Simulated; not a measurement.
## Ca, response to strain

Start from Ca in the fcc (Cu type) structure (space group Fm-3m, No. 225; a = 5.527 Å; relaxed with 0.1 eV smearing).

Strains are applied to the cell and any free atomic positions relax.

All numbers come from plane-wave PAW DFT at the PBE level (unnamed code 420 eV), no spin-orbit coupling.

Notes on the quantities. energy relative to the base: free energy F.

```json
[
 {"isotropic strain (%)": "-3", "energy relative to the base (meV/atom)": "20.1"},
 {"isotropic strain (%)": "-2", "energy relative to the base (meV/atom)": "8.8"},
 {"isotropic strain (%)": "-1.5", "energy relative to the base (meV/atom)": "4.9"},
 {"isotropic strain (%)": "-1", "energy relative to the base (meV/atom)": "?"},
 {"isotropic strain (%)": "0", "energy relative to the base (meV/atom)": "0.0"},
 {"isotropic strain (%)": "0.5", "energy relative to the base (meV/atom)": "0.5"},
 {"isotropic strain (%)": "1", "energy relative to the base (meV/atom)": "2.0"},
 {"isotropic strain (%)": "2", "energy relative to the base (meV/atom)": "7.8"},
 {"isotropic strain (%)": "2.5", "energy relative to the base (meV/atom)": "12.0"}
]
```

Q: Fit ΔE = Aε² + Bε³ (ε in %) to the rows shown and predict the withheld row.

A: Least squares on the printed values gives A = 2.07 and B = -0.057 meV/atom (largest residual 0.1 meV/atom); this predicts 2.1 meV/atom, and the run gives 2.2 meV/atom, in agreement.

No phonon test of stability was made.
